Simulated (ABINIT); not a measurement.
# Short convergence ladders for InP (F-43m, 2 atoms in the cell)

```
InP
1.0
    0.00000     2.92619     2.92619
    2.92619     0.00000     2.92619
    2.92619     2.92619     0.00000
In P
1 1
Cartesian
  0.00000   0.00000   0.00000
  1.46310   1.46310   1.46310
```

Base method: LDA (PW92), PAW (JTH v2.0 LDA PAW) (plane waves; ABINIT).

Base settings: pseudos = [In.LDA_PW-JTH.xml, P.LDA_PW-JTH.xml]; ecut = 21 Ha; pawecutdg = 42 Ha; pawxcdev = 0; occopt = 3; tsmear = 0.02 eV; ngkpt = 5 5 5; nshiftk = 1; shiftk = 0 0 0; potentials = JTH v2.0 LDA PAW.

The count of work is k-points × plane waves × bands × iterations; it is no time. Core times come from one kind of shared machine, to one figure; runs under 30 s give none.

**The size of a vacancy's supercell**

On InP (F-43m, 4 atoms in the cell), and larger cells.

Steps: 2 x 1 x 1 supercell, one In atom taken out, nothing relaxed; 2 x 2 x 1 supercell, one In atom taken out, nothing relaxed; and so on, with the mesh thinned from 5 to 3 points along each doubled axis.

Only quantities that move along the ladder and can be compared are tabulated.

```csv
atoms,energy of the cell with the vacancy less the whole one (holds the removed atom on the program's zero: only its change counts) (eV),count of work / last,core time / last (rough)
4,1587.438,0.41,0.5
8,1587.413,1.0,1
16,1587.300,1.0,1
```

Smallest size that holds the energy of the cell with the vacancy less the whole one (holds the removed atom on the program's zero: only its change counts) within 0.1 eV: not settled: the last two steps still differ by 0.11 eV, over half the tolerance, so the ladder does not show it.

**The force threshold of a relaxation**

On InP (R3m, 2 atoms in the cell): one atom moved by 0.15 angstrom.

In this ladder: ionmov = 2; ntime = 40.

The mesh stays at the base's, so the ladder's end is converged at best in this setting alone. tolmxf bounds each Cartesian component of the forces, while the table gives the length of the largest force, which can lie above the threshold. Runs with equal numbers of steps differ in core time only by the machine's noise, which hides any saving from a looser threshold here.

Only quantities that move along the ladder and can be compared are tabulated.

| tolmxf | free energy less the last step's (meV/atom) | largest force left (eV/Å) | relaxation steps | core time / last (rough) |
|---|---|---|---|---|
| 0.00389 Ha/bohr | 1.10 | 0.1924 | 3 | 0.9 |
| 0.00194 Ha/bohr | 0.04 | 0.0364 | 4 | 1 |
| 0.000972 Ha/bohr | 0.04 | 0.0364 | 4 | 0.7 |
| 0.000583 Ha/bohr | 0.04 | 0.0364 | 4 | 1 |
| 0.000389 Ha/bohr | 0.00 | 0.0016 | 5 | 0.8 |
| 0.000194 Ha/bohr | 0.00 | 0.0016 | 5 | 1.0 |
| 9.72e-05 Ha/bohr | 0.00 | 0.0016 | 5 | 0.9 |
| 3.89e-05 Ha/bohr | 0.00 | 0.0016 | 5 | 0.8 |
| 1.94e-05 Ha/bohr | 0.00 | 0.0016 | 5 | 1 |

Coarsest tolmxf that holds the largest force left within 0.005 eV/Å of the last step, with all finer ones: 0.000389 Ha/bohr; the step before is off by 0.035 eV/Å.

Coarsest tolmxf that holds the free energy within 0.05 meV/atom of the last step, with all finer ones: 0.00194 Ha/bohr; the step before is off by 1.1 meV/atom.

On the base run: the starting cell has typed, rounded lattice constants, without a prior relaxation at this level. Its lattice was rescaled by up to half a per cent.
